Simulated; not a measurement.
We consider cubic perovskite CsSnI3 (cubic high-temperature phase), described by r²SCAN+SOC (PAW).

Numerical settings: plane-wave cutoff 560 eV, 6×6×6 k mesh, Fermi–Dirac smearing 0.01 eV, PAW data made under PBE.

The cell is scaled about its equilibrium volume:

```csv
V (Å³/atom),P (GPa),direct gap at Γ (eV),smallest gap on the k mesh (eV)
45.380,1.21,4.753,0.222
46.346,0.75,4.719,0.116
47.311,0.35,4.687,0.015
48.277,0.00,4.657,0.079
49.242,-0.33,4.629,0.168
50.208,-0.62,4.603,0.251
51.173,-0.88,4.578,0.328
```

The fundamental gap (0.08 eV at the equilibrium volume, with added k points) lies elsewhere than Γ–Γ.

Note: the relaxation could not lower the start's symmetry, so the cell can be a saddle point above a distorted one.
